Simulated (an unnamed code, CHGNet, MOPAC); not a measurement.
## Ladder of methods for the equilibrium volume per atom of TeO2 (P2₁2₁2₁, No. 19)

Reference value: 15.13 Å³/atom (measured, 296 K, copied from a table, unchecked, no zero-point or thermal correction; as tabulated in doi:10.1107/S2414314617017576).

```tsv
level (code)	value (Å³/atom)
PM7 semi-empirical Hartree-Fock (MOPAC)	14.02
CHGNet-r²SCAN	15.94
LDA (unnamed code)	___
PBE (unnamed code)	17.05
PBEsol (unnamed code)	15.14
PBE-D4 (unnamed code)	15.16
rVV10 (unnamed code)	___
r²SCAN-D4 (unnamed code)	___
r²SCAN+rVV10 (unnamed code)	15.14
```

Task: Fill in the missing entries.

Result: 
- LDA (unnamed code), value (Å³/atom): 13.97
- rVV10 (unnamed code), value (Å³/atom): 15.56
- r²SCAN-D4 (unnamed code), value (Å³/atom): 15.36

Differences against the reference: PM7 semi-empirical Hartree-Fock (MOPAC) -7.3 %, CHGNet-r²SCAN +5.4 %, LDA -7.7 %, PBE +12.7 %, PBEsol +0.1 %, PBE-D4 +0.2 %, rVV10 +2.8 %, r²SCAN-D4 +1.5 %, r²SCAN+rVV10 +0.1 %.

Leaving aside CHGNet-r²SCAN (doubt noted below): The reference is not for a static lattice or low temperature, so close values are not ranked against it. Off by more than 7.5 %, or 10.5 % on the side where a correction would as a rule narrow the miss (bounds picked here): PBE (+12.7 %).

The reference isn't brought to a static lattice, while the calculations are for one, so the differences are not the levels' errors alone. A static lattice is as a rule a little smaller than the measured one.  PM7 semi-empirical Hartree-Fock (MOPAC): the method was fitted mainly to molecules. PM7 semi-empirical Hartree-Fock (MOPAC): the run uses a supercell at the zone centre in place of a k mesh. CHGNet-r²SCAN: the cell has another shape than the first-principles one, perhaps another minimum in the same group. PBE: the cell is over a tenth larger than the published one: the level's own overestimate first of all, though another phase or state, or a fault of the published cell, is possible. Cutoffs differ between the levels. The unnamed code's density-functional and Hartree–Fock values are scalar-relativistic unless marked +SOC, with PAW data made under PBE.

Machine-learned potentials (CHGNet-r²SCAN) are trained on DFT data: a solid inside that data is no test of them.

Differences are worked out from the printed values.
